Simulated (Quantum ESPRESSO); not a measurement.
A zone-centre phonon calculation of GaN (F-43m, 2 atoms in the cell) with Quantum ESPRESSO.

Computed with PBE, SSSP 1.1.2 efficiency (PBE) pseudopotentials (plane waves; Quantum ESPRESSO).

```
GaN
1.0
    0.00000     2.24870     2.24870
    2.24870     0.00000     2.24870
    2.24870     2.24870     0.00000
Ga N
1 1
Direct
  0.00000   0.00000   0.00000
  0.25000   0.25000   0.25000
```

Reference input (self-consistent single point, DFT, PBE, plane waves, SSSP 1.1.2 efficiency (PBE) pseudopotentials): ecutwfc = 70 Ry; ecutrho = 560 Ry; occupations = smearing; smearing = fermi-dirac; degauss = 0.00147 Ry; potentials = {Ga: Ga.pbe-dn-kjpaw_psl.1.0.0.UPF, N: N.pbe-n-radius_5.UPF}; K_POINTS = automatic 8 8 8 0 0 0; conv_thr = 1e-10 Ry; mixing_beta = 0.3. This run's input differs from it in these lines:

```diff
@@ -12,7 +12,6 @@
     ntyp = 2,
-    ecutwfc = 70,
-    ecutrho = 560,
-    occupations = 'smearing',
-    smearing = 'fermi-dirac',
-    degauss = 0.00147,
+    ecutwfc = 60,
+    ecutrho = 480,
+    occupations = 'fixed',
+    nbnd = 17,
 /
```

Step 2 (ph.x):

```fortran
phonons at the zone centre
&INPUTPH
    prefix = 'scf',
    outdir = './tmp/',
    tr2_ph = 1.0d-14,
    fildyn = 'dyn.G',
    epsil = .true.,
/
0.0 0.0 0.0
```

Step 3 (dynmat.x):

```fortran
&INPUT
    fildyn = 'dyn.G',
    asr = 'crystal',
/
```

Output (repeated stretches shortened):

Output of step 1:

```
     Self-consistent Calculation

     iteration #  1     ecut=    60.00 Ry     beta= 0.30

     total energy              =    -298.02549307 Ry
     estimated scf accuracy    <       0.54386374 Ry

     iteration #  2     ecut=    60.00 Ry     beta= 0.30

     total energy              =    -298.11984673 Ry
     estimated scf accuracy    <       0.02142305 Ry

     iteration #  3     ecut=    60.00 Ry     beta= 0.30

     total energy              =    -298.17997066 Ry
     estimated scf accuracy    <       0.03127988 Ry

   [... 12 blocks of this kind left out ...]

     iteration # 16     ecut=    60.00 Ry     beta= 0.30

     total energy              =    -298.18083061 Ry
     estimated scf accuracy    <          2.4E-09 Ry

     iteration # 17     ecut=    60.00 Ry     beta= 0.30
     End of self-consistent calculation

     highest occupied, lowest unoccupied level (ev):     9.7760   11.5534

!    total energy              =    -298.18083061 Ry
     estimated scf accuracy    <          3.0E-12 Ry

     convergence has been achieved in  17 iterations

     Forces acting on atoms (cartesian axes, Ry/au):

     atom    1 type  1   force =     0.00000000    0.00000000    0.00000000
     atom    2 type  2   force =     0.00000000    0.00000000    0.00000000

     Total force =     0.000000     Total SCF correction =     0.000000

          total   stress  (Ry/bohr**3)                   (kbar)     P=       57.50
   0.00039085   0.00000000   0.00000000           57.50        0.00        0.00
   0.00000000   0.00039085   0.00000000            0.00       57.50        0.00
   0.00000000   0.00000000   0.00039085            0.00        0.00       57.50

   JOB DONE.
```

Output of step 2:

```
     Reading xml data from directory:

     ./tmp/scf.save/
     file Ga.pbe-dn-kjpaw_psl.1.0.0.UPF: wavefunction(s)  4S renormalized

     G-vector sticks info
     --------------------
     sticks:   dense  smooth     PW     G-vecs:    dense   smooth      PW
     Sum        1189     595    187                27317     9577    1687

     Reading collected, re-writing distributed wavefunctions in ./tmp/

     Number and degeneracy of irreps per q-point
       N         xq(1)         xq(2)         xq(3)   N irreps
       1   0.000000000   0.000000000   0.000000000       2
        3   3

     Calculation of q =    0.0000000   0.0000000   0.0000000

     phonons at the zone centre

     bravais-lattice index     =            0
     lattice parameter (alat)  =       6.0096  a.u.
   [... lines left out ...]
     Pseudo is Ultrasoft + core correction, Zval =  5.0
     Using radial grid of 1085 points,  4 beta functions with:
     Q(r) pseudized with 0 coefficients

     Mode symmetry, T_d (-43m)  point group:

     Electric field:
     Dielectric constant
     Born effective charges as d Force / d E

     Atomic displacements:
     There are    2 irreducible representations

     Representation     1      3 modes -  To be done

     Representation     2      3 modes -  To be done

     Alpha used in Ewald sum =   2.8000
     Electric Fields Calculation

      iter #   1   av.it.:   8.6
      thresh= 1.000E-02 alpha_mix =  0.700 |ddv_scf|^2 =  1.661E-08

      iter #   2   av.it.:  20.3
      thresh= 1.289E-05 alpha_mix =  0.700 |ddv_scf|^2 =  8.875E-10

   [... 4 blocks of this kind left out ...]

      iter #   7   av.it.:  26.9
      thresh= 2.731E-08 alpha_mix =  0.700 |ddv_scf|^2 =  3.687E-15

     End of electric fields calculation
          Dielectric constant in cartesian axis

          (       6.082433347      -0.000000000      -0.000000000 )
          (      -0.000000000       6.082433347       0.000000000 )
          (      -0.000000000       0.000000000       6.082433347 )

          Effective charges (d Force / dE) in cartesian axis without acoustic sum rule applied (asr)

           atom    1  Ga    Mean Z*:        2.67560
      Ex  (        2.67560        0.00000        0.00000 )
      Ey  (        0.00000        2.67560        0.00000 )
      Ez  (        0.00000       -0.00000        2.67560 )
           atom    2  N     Mean Z*:       -2.66923
      Ex  (       -2.66923       -0.00000       -0.00000 )
      Ey  (       -0.00000       -2.66923        0.00000 )
      Ez  (       -0.00000        0.00000       -2.66923 )

          Effective charges Sum: Mean:        0.00637
   [... lines left out ...]
     freq (    3) =       1.014417 [THz] =      33.837292 [cm-1]
     freq (    4) =      16.440541 [THz] =     548.397429 [cm-1]
     freq (    5) =      16.440541 [THz] =     548.397429 [cm-1]
     freq (    6) =      16.440541 [THz] =     548.397429 [cm-1]
 **************************************************************************

     Mode symmetry, T_d (-43m)  point group:

     freq (   1-   3) =         33.8  [cm-1]   --> T_2  G_15 P_4   I+R
     freq (   4-   6) =        548.4  [cm-1]   --> T_2  G_15 P_4   I+R
   JOB DONE.
```

Output of step 3:

```
     diagonalizing the dynamical matrix ...

 q =      0.00000000     0.00000000     0.00000000
 **************************************************************************
     freq (    1) =      -0.000000 [THz] =      -0.000008 [cm-1]
 (  0.051090   0.000000    -0.658913   0.000000     0.251442   0.000000   )
 (  0.051090   0.000000    -0.658913   0.000000     0.251442   0.000000   )
     freq (    2) =      -0.000000 [THz] =      -0.000007 [cm-1]
 ( -0.032017   0.000000     0.249674  -0.000000     0.660786   0.000000   )
 ( -0.032017   0.000000     0.249674  -0.000000     0.660786   0.000000   )
     freq (    3) =      -0.000000 [THz] =      -0.000002 [cm-1]
 (  0.704532   0.000000     0.059128   0.000000     0.011795   0.000000   )
 (  0.704532   0.000000     0.059128   0.000000     0.011795   0.000000   )
     freq (    4) =      16.478077 [THz] =     549.649479 [cm-1]
 ( -0.061294   0.000000    -0.187180   0.000000     0.000000   0.000000   )
 (  0.305103   0.000000     0.931729  -0.000000     0.000000  -0.000000   )
     freq (    5) =      16.478077 [THz] =     549.649479 [cm-1]
 (  0.000000   0.000000     0.000000   0.000000    -0.196960   0.000000   )

     Polarizability (A^3 units)
     multiply by 0.371175 for Clausius-Mossotti correction
         9.197851   -0.000000   -0.000000
        -0.000000    9.197851    0.000000
        -0.000000    0.000000    9.197851

     IR activities are in (D/A)^2/amu units

# mode   [cm-1]    [THz]      IR
    1     -0.00   -0.0000    0.0000
    2     -0.00   -0.0000    0.0000
    3     -0.00   -0.0000    0.0000
    4    549.65   16.4781   14.1266
    5    549.65   16.4781   14.1266
    6    549.65   16.4781   14.1266

   JOB DONE.
```

The run converged in 17 iterations. 

Summary of the result:
* **Free energy E − TS**: -4056.9569 eV
* **Top of the valence band (on the code's own zero)**: 9.78 eV
* **Gap on the k-point mesh**: 1.78 eV
* **Pressure**: 5.75 GPa
* **Zone-centre frequencies (cm⁻¹; negative means imaginary)**: 0, 0, 0, 550, 550, 550
* **ε∞ at this k-point mesh, which may be far from converged in small-gap cells (xx, yy, zz)**: 6.08, 6.08, 6.08
* **Born charges at this mesh (mean of the diagonal, e)**: Ga 2.67, N -2.67

The starting cell has typed, rounded lattice constants, without a prior relaxation at this level. Its lattice was rescaled by up to half a per cent. The frequencies listed for the zone centre hold no LO-TO term.
